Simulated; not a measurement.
# MgSe in the wurtzite structure (space group P6_3mc, No. 186; a cell from a computed database, its experimental status unchecked)

```
MgSe
1.0
    4.25732     0.00000     0.00000
   -2.12866     3.68695     0.00000
    0.00000     0.00000     6.86377
Mg Se
2 2
Direct
  0.66667   0.33333   0.49802
  0.33333   0.66667   0.99802
  0.66667   0.33333   0.87698
  0.33333   0.66667   0.37698
```

Computed with PBE (PAW; 420 eV plane waves; without spin-orbit coupling), earlier PAW set. Settings: 9×9×5 k-points, 0.05 eV Fermi–Dirac smearing.

| Item | Value |
|---|---|
| Volume per atom | 26.93 Å³ |
| Density | 3.18 g/cm³ |
| Band gap | 2.55 eV, direct at Γ |
| Electron mass | 0.18 mₑ along c, 0.20 mₑ across |
| Total energy | -3697.706 eV/atom (σ→0; compares only within this code and set-up) |

Effective masses come from finite differences of ±0.01 Å⁻¹. No phonon test of stability was made. This is not the structure that MgSe has at room temperature and ambient pressure.
